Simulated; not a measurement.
**Several settings converged on a (111) slab of Yb (cut from a parent of space group no. 225; 4 atoms in the cell)**

```yaml
crystal:
  lattice:
    - [3.89432, 0.00000, 0.00000]
    - [1.94716, 3.37258, 0.00000]
    - [0.00000, 0.00000, 23.53911]
  atoms:
    - { symbol: Yb, position: [0.00000, 0.00000, 0.29738] }
    - { symbol: Yb, position: [0.33333, 0.33333, 0.43246] }
    - { symbol: Yb, position: [0.66667, 0.66667, 0.56754] }
    - { symbol: Yb, position: [0.00000, 0.00000, 0.70262] }
```

Base method: PBE (plane waves, PAW).

Base settings: basis.ecutwfc = 420 eV; kpoints.mp_grid.grid = 9 9 1; hamiltonian.xc = pbe; hamiltonian.pseudopotentials = {kind: paw} (the program's default PAW files); scf.occupations.method = fermi_dirac; scf.occupations.width = 0.1 eV.

The count of work is k-points × plane waves × bands × iterations; it is no time. 

**The vacuum**

The mesh stays at the base's, so the ladder's end is converged at best in this setting alone.

Only quantities that move along the ladder and can be compared are tabulated.

| vacuum between outermost atoms (Å) | free energy less the last step's (meV/atom) | largest difference of a force vector from the last step's (eV/Å) | count of work / last |
|---|---|---|---|
| 3.0 | -54.69 | 0.839 | 0.23 |
| 4.0 | -104.22 | 0.230 | 0.24 |
| 5.0 | -55.29 | 0.251 | 0.37 |
| 6.0 | -20.25 | 0.133 | 0.48 |
| 7.0 | -6.04 | 0.056 | 0.51 |
| 8.0 | -2.01 | 0.021 | 0.57 |
| 10.0 | -0.43 | 0.004 | 0.43 |
| 12.0 | -0.09 | 0.001 | 0.50 |
| 14.0 | -0.02 | 0.000 | 0.55 |
| 17.0 | 0.00 | 0.000 | 0.72 |
| 20.0 | 0.01 | 0.000 | 0.74 |
| 25.0 | 0.01 | 0.000 | 0.87 |
| 30.0 | 0.00 | 0.000 | 1.0 |

Smallest vacuum between outermost atoms (Å) that holds the free energy within 1 meV/atom of the last step, with all finer ones: 10.0, at 0.43 of the last step's count of work; the step before is off by 2.0 meV/atom.

Smallest vacuum between outermost atoms (Å) that holds the forces within 0.01 eV/Å of the last step, with all finer ones: 10.0, at 0.43 of the last step's count of work; the step before is off by 0.021 eV/Å.

**The plane-wave cutoff**

The mesh stays at the base's, so the ladder's end is converged at best in this setting alone.

Only quantities that move along the ladder and can be compared are tabulated.

| basis.ecutwfc | free energy less the last step's (meV/atom) | largest difference of a force vector from the last step's (eV/Å) | count of work / last |
|---|---|---|---|
| 210 eV | 5704.96 | 0.375 | 0.11 |
| 250 eV | 1133.56 | 0.162 | 0.22 |
| 295 eV | 84.83 | 0.015 | 0.25 |
| 355 eV | 5.36 | 0.002 | 0.29 |
| 420 eV | 1.97 | 0.001 | 0.39 |
| 505 eV | 0.15 | 0.000 | 0.50 |
| 630 eV | 0.05 | 0.000 | 0.81 |
| 840 eV | 0.00 | 0.000 | 1.0 |

Coarsest basis.ecutwfc that holds the forces within 0.01 eV/Å of the last step, with all finer ones: 355 eV, at 0.29 of the last step's count of work; the step before is off by 0.015 eV/Å.

Coarsest basis.ecutwfc that holds the free energy within 5 meV/atom of the last step, with all finer ones: 420 eV, at 0.39 of the last step's count of work; the step before is off by 5.4 meV/atom.

On the base run: the starting cell has typed, rounded lattice constants, without a prior relaxation at this level. The slab is cut from that crystal, and its faces are unrelaxed. Its lattice was rescaled by up to half a per cent. Spin polarisation is off.

Keys are those of the program.
